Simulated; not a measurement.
A geometry from early in the relaxation of a constructed model of the (100) surface of fcc Rh, a layer of Au in place of the second plane (bottom of the slab: a bare face, its two planes held).

```yaml
crystal:
  lattice:
    - [2.70822, 0.00000, 0.00000]
    - [0.00000, 2.70822, 0.00000]
    - [0.00000, 0.00000, 26.00000]
  atoms:
    - { symbol: Rh, position: [0.50000, 0.50000, 0.31725] }
    - { symbol: Rh, position: [0.00000, 0.00000, 0.39090] }
    - { symbol: Rh, position: [0.50000, 0.50000, 0.46257] }
    - { symbol: Rh, position: [0.00000, 0.00000, 0.53268] }
    - { symbol: Au, position: [0.50000, 0.50000, 0.61217] }
    - { symbol: Rh, position: [0.00000, 0.00000, 0.69029] }
```

Set-up: 6 atoms, 9.5 Å thick at the start (thin: gaps and levels are the slab's own); mesh 14x14x1; 0.1 eV smearing; dipole correction on; one frame; held to the start's symmetry, so lower structures may exist; no spin, no spin-orbit, no U.

Task: Which of the free atoms feel forces over three tenths of the largest in PBE, and what are they? Held atoms (counted from 1): 1, 2.

Result: 

```tsv
atom	Fx (eV/Å)	Fy	Fz
Rh6	0.00	0.00	0.44
```
